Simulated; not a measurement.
The starting structures come from a database of crystals and need not be the phases stable at ambient conditions.

 Where the default PAW files enter, the runs use the earlier of the program's two default sets.

Crystal: CaClF (P4/nmm, not sure to be the ambient phase, 6 atoms a cell, 17.1 Å³ an atom); both levels run on this one cell.

Complex bands along the normal of (001) by the program (plane waves, PAW, no spin-orbit coupling). r2SCAN gives a gap of 6.27 eV and a slowest mid-gap decay of 0.477 1/Å.

Q: What does PBE give on the same cell, and what does that do to the current through 2 nm?

A: Gap 5.66 eV, κ = 0.447 1/Å. The mid-gap transmission through 2 nm changes by exp(2 × 20 × (0.477 − 0.447)) = a factor of 3.3 against r2SCAN.

The program is a first-principles code.
